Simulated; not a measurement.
This concerns the formation energy of AlAs (zinc blende, F-43m) from the elements. Reaction: As (R-3m) + Al (fcc) → AlAs (zinc blende). The sign is products less reactants. The value is per atom of the solid.

AlAs (zinc blende, F-43m), 2 atoms in the cell, k-point mesh 10×10×10 on the run's own vectors.
```yaml
crystal:
  lattice:
    - [0.00000, 2.83220, 2.83220]
    - [2.83220, 0.00000, 2.83220]
    - [2.83220, 2.83220, 0.00000]
  atoms:
    - { symbol: Al, position: [0.00000, 0.00000, 0.00000] }
    - { symbol: As, position: [0.25000, 0.25000, 0.25000] }
```

As (R-3m), 2 atoms in the cell, k-point mesh 12×12×12 on the run's own vectors. Conventional cell: a = 3.784 Å, b = 3.784 Å, c = 10.102 Å, α = 90.00°, β = 90.00°, γ = 120.00°.

Al (fcc, Fm-3m), 1 atom in the cell, k-point mesh 26×26×26 on the run's own vectors. Conventional cell: a = b = c = 3.983 Å, α = β = γ = 90.00°.

All numbers come from an electronic-structure code, plane waves with PAW, its PAW set soft_1, cutoff 420 eV, 500 eV for r2SCAN. The structures are at rest with PBE+D3(BJ); other levels are single points on them, but for the rows marked own geometry. HSE06 runs on coarser k-point meshes, mended by the PBE difference between the two meshes. Some cells are metallic or hold partly filled levels, where a hybrid on a coarse mesh is less sure. Neutral cells; Fermi-Dirac smearing of at most 0.10 eV in the solids, energies taken to zero width. The lattices are those relaxed with PBE+D3(BJ), so at other levels the solids can be strained, which adds to the spread. A dispersion term (D3(BJ), or D4 for r2SCAN) was computed beside these levels and is taken off wherever the name lacks it. No zero-point or thermal terms.

Problem. Predict the value from r2SCAN+D4.

Solution. -0.62 eV/atom, for As (R-3m) + Al (fcc) → AlAs (zinc blende).

Problem. List the value at the remaining levels and say how far they part.

Solution. 
```tsv
Method	value (eV/atom)	less r2SCAN+D4
PBE+D3(BJ)	-0.42	0.20
HSE06	-0.64	-0.02
HSE06+D3(BJ)	-0.55	0.07
r2SCAN+D4 (own geometry)	-0.61	0.01
```

The levels span 0.22 eV/atom, from HSE06 (-0.64) to PBE+D3(BJ) (-0.42).
